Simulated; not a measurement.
zinc blende MgSe, (111) cell, strained to BeTe (MgSe held in this type, which need not be the stable form; held in plane at the lattice of BeTe): strain -5.52 and -5.52 % in plane, +4.24 % along the normal after relaxing.

```xyz
6
Lattice="4.0050 0.0000 0.0000 -2.0025 3.4684 0.0000 0.0000 0.0000 10.8243" Properties=species:S:1:pos:R:3 pbc="T T T"
Mg     0.0000     0.0000     0.0655
Se     0.0000     0.0000     2.6405
Mg     0.0000     2.3123     3.6736
Se     0.0000     2.3123     6.2486
Mg     2.0025     1.1561     7.2817
Se     2.0025     1.1561     9.8567
```

Levels used, each named beside its values: PBE (plane waves to 420 eV, PAW); HSE06 (plane waves to 420 eV, PAW); HSE06 with spin-orbit coupling (plane waves to 420 eV, PAW). Geometries and values that name no level are of the first. Values not marked SOC have no spin–orbit coupling; PBE gaps are too small against experiment. The unstrained MgSe and BeTe cells were relaxed in PBE on a 9×9×3 k-point mesh. Fermi–Dirac width 0.01 eV. HSE06 ran on meshes of its own (6×6×2); its edges and gaps are taken over the mesh and over extra points off it, mostly where PBE has its edges.

All levels ran on one geometry.

| level | mesh | gap (eV) | valence edge over the mean potential (eV) | conduction edge (eV) |
|---|---|---|---|---|
| HSE06 | 6×6×2 | 3.38 | 0.30 | 3.68 |
| HSE06+SOC | 6×6×2 | 3.24 | 0.44 | 3.68 |
